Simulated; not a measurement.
Method: PBE (plane waves to 420 eV, PAW).

Electrostatic potential energy of an electron, averaged over planes parallel to the surface, in eV from the Fermi level, for the (110) surface of alpha tin, no caps (bottom of the slab: built like the top, H on every dangling bond, free):

| z (Å) | V (eV) |
|---|---|
| 3.83 | 4.64 |
| 4.13 | 4.64 |
| 4.42 | 4.64 |
| 4.72 | 4.64 |
| 5.01 | 4.64 |
| 5.31 | 4.64 |
| 5.60 | 4.64 |
| 5.90 | 4.64 |
| 6.19 | 4.63 |
| 6.49 | 4.62 |
| 6.78 | 4.59 |
| 7.08 | 4.53 |
| 7.38 | 4.37 |
| 7.67 | 4.01 |
| 7.96 | 2.96 |
| 8.26 | 1.84 |
| 8.55 | 1.59 |
| 8.85 | -0.26 |
| 9.14 | -1.20 |
| 9.44 | -0.24 |
| 9.73 | 0.01 |
| 10.03 | -1.18 |
| 10.32 | -1.27 |
| 10.62 | 0.32 |
| 10.91 | 0.48 |
| 11.21 | -1.13 |
| 11.50 | -1.39 |
| 11.80 | -0.20 |
| 12.09 | -0.22 |
| 12.39 | -1.39 |
| 12.68 | -1.03 |
| 12.98 | 0.63 |
| 13.27 | 0.54 |
| 13.57 | -1.13 |
| 13.86 | -1.33 |
| 14.16 | -0.14 |
| 14.46 | -0.25 |
| 14.75 | -1.42 |
| 15.04 | -0.99 |
| 15.34 | 0.64 |
| 15.63 | 0.48 |
| 15.93 | -1.19 |
| 16.22 | -1.33 |
| 16.52 | -0.14 |
| 16.81 | -0.27 |
| 17.11 | -1.42 |
| 17.40 | -0.90 |
| 17.70 | 0.78 |
| 17.99 | 0.71 |
| 18.29 | -0.97 |
| 18.58 | -1.29 |
| 18.88 | -0.08 |
| 19.18 | -0.03 |
| 19.47 | -1.19 |
| 19.77 | -0.89 |
| 20.06 | 0.77 |
| 20.36 | 0.80 |
| 20.65 | -0.88 |
| 20.95 | -1.28 |
| 21.24 | -0.07 |
| 21.54 | 0.08 |
| 21.83 | -0.99 |
| 22.12 | -0.54 |
| 22.42 | 1.69 |
| 22.71 | 3.10 |
| 23.01 | 3.75 |
| 23.30 | 4.07 |
| 23.60 | 4.23 |
| 23.89 | 4.30 |
| 24.19 | 4.34 |
| 24.48 | 4.36 |
| 24.78 | 4.37 |
| 25.07 | 4.37 |
| 25.37 | 4.37 |
| 25.66 | 4.37 |

Set-up: 14 atoms, 13.2 Å thick at the start with caps and adatoms (thin: gaps and levels are the slab's own); mesh 6x5x1; 0.025 eV smearing; dipole correction on; 4 atoms held, the rest relaxed; symmetry of the start imposed; no spin (in PBE a spin-polarised start ends no clearly lower), no spin-orbit, no U. The slab shows no gap over 0.04 eV on its mesh. It is one candidate, not shown to be the stable structure of the face.

The vacuum level lies 4.37 eV above the Fermi level over the top face and 4.64 eV above it under the bottom face.
